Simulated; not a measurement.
# Effect of Ge vacancy, symmetric start on Cs2GeF6

Start from an 18-atom supercell of Cs₂GeF₆ (space group Fm-3m, No. 225; a = 8.9559 Å) at its relaxed geometry.

One thing is altered: a neutral Ge vacancy, symmetric start, atoms relaxed at fixed cell.

Level of theory: plane-wave PAW DFT at the PBEsol level (unnamed code 420 eV), no spin-orbit coupling. Settings: 4×3×4 k-points, 0.01 eV Fermi–Dirac smearing.

| quantity | base | changed | shift |
|---|---|---|---|
| gap of the supercell | 6.33 eV | zero | – |
| total moment of the cell | – | 4.0 μB | – |
| energy gained by relaxation | – | 0.42 eV | – |
| largest displacement of a host atom from its site in the perfect cell | – | 0.67 Å | – |
| mean distance from the defect site to its nearest host atoms | 3.44 bohr | 3.21 bohr | -0.23 bohr |

Other magnetic orders, which the real material may have, were not ruled out. In so small a cell the defect repeats every few ångströms: this is an ordered compound, not a dilute defect. The defect started on the symmetric site and kept its symmetry, so it may sit on a saddle. Gaps under 0.05 eV, about the width of the smearing, are given as zero. The defect cell is spin-polarised and ends with 4.0 μB.
